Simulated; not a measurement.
Worked sum: energy of configuration A over configuration B

Consider the energy of configuration A over configuration B. The value is E(A) − E(B).

A: a supercell of 64 sites of BN (zinc blende, F-43m) with three times Al on a B site (4 N at 1.72–1.76 Å); the closest two of these centres are 2.7 Å apart, the farthest 2.7 Å; spin state with PBE: run without spin.

B: a supercell of 64 sites of BN (zinc blende, F-43m) with two times Al on a B site (4 N at 1.74–1.76 Å); Al on a B site (4 N at 1.73–1.76 Å); the closest two of these centres are 2.6 Å apart, the farthest 4.4 Å; spin state with PBE: run without spin.

Setting: static, neutral cells (PAW) whose structures rest at the PBE level. The program runs with its PAW set soft_1. Larger cells are relaxed from a start prepared with the learned potential CHGNet, on a coarser mesh till forces fall under 0.03 eV/Å, which some starts already meet. A dispersion term (D3(BJ), or D4 for r2SCAN) was computed beside these levels and is taken off wherever the name lacks it. Space groups of crystals are read within 0.01 Å. Cell A has symmetry R3m within 0.02 Å and got no random move, so less symmetric positions, which may lie lower, weren't tried.

Total energies of the cells in eV, at zero smearing width. They compare only within one column; the weights balance every element.

```
cell          atoms  weight           PBE
------------  -----  ------  ------------
A: BN:3 Al_B     64      +1  -18489.31050
B: BN:3 Al_B     64      −1  -18489.48891
```

PBE: (-18489.31050) − (-18489.48891) = 0.178 eV.
